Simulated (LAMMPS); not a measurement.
MD of CdTe (zinc blende) at zero pressure over temperature, 4096 atoms; each row names its start.

Level of theory: classical MD, pair style sw, file CdTeZnSeHgS0.sw (LAMMPS).

| T (K), start | state | volume | enthalpy | first peak of g(r), Cd-Te | coordination number of Cd by Te | D(Cd) | D(Te) |
|---|---|---|---|---|---|---|---|
| 100, crystal | crystal; no diffusion seen in 30 ps | 34.0522 ± 0.0001 Å³/atom | -2.1521 ± 0.0001 eV/atom | 2.81 Å, height 26.0 | 4.00 (counted to 3.82 Å) | - | - |
| 200, crystal | crystal; no diffusion seen in 30 ps | 34.1224 ± 0.0002 Å³/atom | -2.1260 ± 0.0001 eV/atom | 2.81 Å, height 19.2 | 4.00 (counted to 3.86 Å) | - | - |
| 300, crystal | crystal; no diffusion seen in 30 ps | 34.1900 ± 0.0002 Å³/atom | -2.0996 ± 0.0001 eV/atom | 2.81 Å, height 16.1 | 4.00 (counted to 3.90 Å) | - | - |
| 610, crystal | crystal; no diffusion seen in 30 ps | 34.3864 ± 0.0004 Å³/atom | -2.0167 ± 0.0001 eV/atom | 2.81 Å, height 11.4 | 4.00 (counted to 3.90 Å) | - | - |
| 810, crystal | crystal; no diffusion seen in 30 ps | 34.5223 ± 0.0007 Å³/atom | -1.9618 ± 0.0002 eV/atom | 2.82 Å, height 9.8 | 4.00 (counted to 3.90 Å) | - | - |
| 1010, crystal | crystal; no diffusion seen in 30 ps | 34.6541 ± 0.0009 Å³/atom | -1.9061 ± 0.0002 eV/atom | 2.82 Å, height 8.8 | 4.00 (counted to 3.86 Å) | - | - |
| 1220, crystal | crystal; no diffusion seen in 30 ps | 34.8039 ± 0.0007 Å³/atom | -1.8463 ± 0.0001 eV/atom | 2.82 Å, height 8.0 | 4.00 (counted to 3.90 Å) | - | - |
| 1420, crystal | crystal; no diffusion seen in 30 ps | 34.962 ± 0.002 Å³/atom | -1.7876 ± 0.0001 eV/atom | 2.82 Å, height 7.3 | 4.00 (counted to 3.90 Å) | - | - |
| 1620, crystal | crystal; no diffusion seen in 30 ps | 35.148 ± 0.003 Å³/atom | -1.7266 ± 0.0003 eV/atom | 2.82 Å, height 6.8 | 4.00 (counted to 3.94 Å) | - | - |
| 740, melt | slow or partial motion within 60 ps, no clear phase | 35.50 ± 0.05 Å³/atom | -1.701 ± 0.005 eV/atom | 2.86 Å, height 7.2 | 3.78 (counted to 3.66 Å) | - | - |
| 940, melt | slow or partial motion within 60 ps, no clear phase | 35.65 ± 0.03 Å³/atom | -1.639 ± 0.006 eV/atom | 2.86 Å, height 6.4 | 3.87 (counted to 3.74 Å) | - | - |
| 1080, melt | liquid | 35.70 ± 0.02 Å³/atom | -1.577 ± 0.005 eV/atom | 2.87 Å, height 5.8 | 3.97 (counted to 3.82 Å) | - | - |
| 1220, melt | liquid | 35.79 ± 0.01 Å³/atom | -1.488 ± 0.002 eV/atom | 2.90 Å, height 4.8 | 4.05 (counted to 3.86 Å) | (1.96 ± 0.07) × 10^-5 cm²/s | (1.56 ± 0.06) × 10^-5 cm²/s |
| 1350, melt | liquid | 36.02 ± 0.03 Å³/atom | -1.4130 ± 0.0005 eV/atom | 2.93 Å, height 4.3 | 4.03 (counted to 3.86 Å) | (3.67 ± 0.07) × 10^-5 cm²/s | (2.99 ± 0.03) × 10^-5 cm²/s |
| 1490, melt | liquid | 36.57 ± 0.04 Å³/atom | -1.3470 ± 0.0009 eV/atom | 2.93 Å, height 3.9 | 4.03 (counted to 3.90 Å) | (5.59 ± 0.05) × 10^-5 cm²/s | (4.87 ± 0.10) × 10^-5 cm²/s |
| 1690, melt | liquid | 37.60 ± 0.03 Å³/atom | -1.2598 ± 0.0007 eV/atom | 2.94 Å, height 3.7 | 3.90 (counted to 3.90 Å) | (9.2 ± 0.1) × 10^-5 cm²/s | (8.0 ± 0.1) × 10^-5 cm²/s |
| 1890, melt | liquid | 38.93 ± 0.03 Å³/atom | -1.1788 ± 0.0009 eV/atom | 2.95 Å, height 3.4 | 3.81 (counted to 3.94 Å) | (1.26 ± 0.03) × 10^-4 cm²/s | (1.11 ± 0.01) × 10^-4 cm²/s |
| 2160, melt | liquid | 41.80 ± 0.09 Å³/atom | -1.068 ± 0.001 eV/atom | 2.95 Å, height 3.4 | 3.58 (counted to 3.94 Å) | (1.85 ± 0.03) × 10^-4 cm²/s | (1.64 ± 0.02) × 10^-4 cm²/s |

Caution (rows 740, melt; 940, melt; 1080, melt; 1220, melt): enthalpy drifts during the constant-pressure average: a transition or slow ageing; fluctuation values are void.

Caution (rows 1080, melt; 1220, melt; 1350, melt; 1490, melt; 1690, melt; 1890, melt; 2160, melt): the real compound melts congruently only under the pressure of its own vapour and loses its more volatile element when open.

Caution (rows 1080, melt; 1220, melt; 1350, melt; 1490, melt): this liquid lies under the melting point of about 1610 K that CdTeZnSeHgS0.sw gives, so it is undercooled.

From the crystal rows between 100 and 300 K, estimate the mean linear expansion coefficient and the heat capacity. The slope of ln V over three gives 6.7 × 10^-6 /K, and dH/dT = 3.0 kB/atom. Nuclei are classical here, so the heat capacity stays near 3 kB/atom, where a real crystal's falls off below its Debye temperature.

Fit an Arrhenius law to the diffusion of Cd in the liquid. ln D against 1/T from 1220 to 2160 K gives an activation energy of 0.53 eV and D0 = 0.0034 cm²/s.

Fit an Arrhenius law to the diffusion of Te in the liquid. ln D against 1/T from 1220 to 2160 K gives an activation energy of 0.56 eV and D0 = 0.0035 cm²/s.

States go by the mean squared displacement: a species diffuses where it passes 1.5 Å², still rises and gives D over 1e-6 cm²/s; a crystal has left its structure where atoms lie 0.35 Å off their sites on average or a cubic box changes its shape by 3 %, or the axial ratios of another lie 8 % off the starting cell's, which the potential's own relaxation can also do.

Errors of D are the spread over four groups of atoms in one short run; a floor of about 5 %, a picked value, is safer.

Uncertainties are statistical and leave out the potential's own error.
